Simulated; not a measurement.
MgCl₂ (R-3m, No. 166), treated with LDA (plane waves, PAW).

Settings: plane-wave cutoff 520 eV, 12×12×12 k mesh, Fermi–Dirac smearing 0.01 eV, scalar-relativistic PAW data made under PBE.

Computed at the level's own relaxed cell.

What does this level give for the band gap, equilibrium lattice constant a and lattice parameter c?


- band gap = 5.37 eV (direct)
- equilibrium lattice constant a = 3.568 Å
- lattice parameter c = 17.107 Å

Measured, for comparison: band gap 7.5 eV (temperature not stated, not corrected to a static lattice; as tabulated in Aguado et al. (1999), arXiv:cond-mat/9901145). Computed (rounded) less measured: band gap -2.13 eV.

Computed values are for the static lattice.

It cost roughly 17 core-seconds of CPU time.
